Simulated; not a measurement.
Base system: Cu in the fcc (Cu type) structure (space group Fm-3m, No. 225).

```yaml
crystal:
  lattice:
    - [0.00000, 1.78189, 1.78189]
    - [1.78189, 0.00000, 1.78189]
    - [1.78189, 1.78189, 0.00000]
  atoms:
    - { symbol: Cu, position: [0.00000, 0.00000, 0.00000] }
```

The other end (x = 1) is Ag in the fcc (Cu type) structure (space group Fm-3m, No. 225): 16.66 Å³/atom, gap zero.

The values are results of an electronic-structure code, PBEsol, PAW, cutoff 420 eV, no spin-orbit coupling, not measurements.

Perturbation: a fraction x = 0.667 of the Cu sites is given to Ag, ordered in a cell of 3 atoms (starting symmetry P-3m1) and fully relaxed.

Tabulated Pauling electronegativity and covalent radius: Cu 1.90, 1.32 Å; Ag 1.93, 1.45 Å.

Starting cell:

```yaml
crystal:
  lattice:
    - [-1.95218, 0.00000, -1.95218]
    - [1.95218, -1.95218, 0.00000]
    - [-3.90436, -3.90436, 3.90436]
  atoms:
    - { symbol: Ag, position: [0.00000, 0.00000, 0.00000] }
    - { symbol: Ag, position: [0.33333, 0.66667, 0.66667] }
    - { symbol: Cu, position: [0.66667, 0.33333, 0.33333] }
```

### Question
How does this affect the mixing energy and deviation of the volume from the linear?

### Answer
The mixing energy is +0.10 eV/atom (to 0.01 eV only: unlike meshes or grids); the deviation of the volume from the linear (Vegard-type) interpolation comes out as +1.0 %.

These are small ordered cells, not random alloys; other orderings at the same x differ. No phonon test of stability was made. All final runs are without spin polarisation.
